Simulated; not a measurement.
## BeS, response to strain

The parent structure is BeS in the zinc blende structure (space group F-43m, No. 216; a = 4.7964 Å). Axes: x, y, z lie along the cube axes.

Strains are applied to the cell with its other strains held at zero, and any free atomic positions relax.

Method: LDA, without spin-orbit coupling.

Notes on the quantities. energy relative to the base: free energy F.

| case | volume per atom | electron mass | energy relative to the base | band gap | gap character |
|---|---|---|---|---|---|
| base | 13.79 Å³ | 0.80 mₑ along k, 0.28 mₑ across (at X) | 0 meV/atom | 2.82 eV | – |
| uniaxial strain ε_zz = −3.00 % | 13.38 Å³ | 0.78 mₑ along k, 0.28 mₑ across (at X) | +6.7 meV/atom | 2.48 eV | indirect, Γ → M |
| uniaxial strain ε_zz = −1.50 % | 13.59 Å³ | 0.77 mₑ along k, 0.28 mₑ across (at X) | +1.6 meV/atom | 2.65 eV | indirect, Γ → M |
| uniaxial strain ε_zz = −1.00 % | 13.65 Å³ | 0.78 mₑ along k, 0.28 mₑ across (at X) | +0.7 meV/atom | 2.71 eV | indirect, Γ → M |
| uniaxial strain ε_zz = −0.50 % | 13.72 Å³ | 0.79 mₑ along k, 0.28 mₑ across (at X) | +0.2 meV/atom | 2.77 eV | indirect, Γ → M |
| uniaxial strain ε_zz = +0.50 % | 13.86 Å³ | 0.80 mₑ along k, 0.28 mₑ across (at X) | +0.2 meV/atom | 2.81 eV | indirect, Γ → X |
| uniaxial strain ε_zz = +1.00 % | 13.93 Å³ | 0.80 mₑ along k, 0.28 mₑ across (at X) | +0.7 meV/atom | 2.80 eV | indirect, Γ → X |
| uniaxial strain ε_zz = +2.00 % | 14.07 Å³ | 0.79 mₑ along k, 0.28 mₑ across (at X) | ___ | ___ | indirect, Γ → X |
| uniaxial strain ε_zz = +2.50 % | 14.14 Å³ | 0.78 mₑ along k, 0.28 mₑ across (at X) | +4.5 meV/atom | 2.77 eV | indirect, Γ → X |
| uniaxial strain ε_zz = +3.00 % | 14.21 Å³ | 0.79 mₑ along k, 0.29 mₑ across (at X) | +6.4 meV/atom | 2.76 eV | indirect, Γ → X |

Task: What belongs in the blanks?

Result: 
- uniaxial strain ε_zz = +2.00 %, energy relative to the base: +2.9 meV/atom
- uniaxial strain ε_zz = +2.00 %, band gap: 2.78 eV

Effective masses come from finite differences of ±0.01 Å⁻¹. Along k means along the line from Γ to the band edge. Whether these cells are dynamically stable was not tested. Labels in the gap character are those of the standard path for the cell's own space group: in the strained cells, M is the cubic X point along z, and X stands for those along x and y. The electron masses carry the cubic label X throughout.
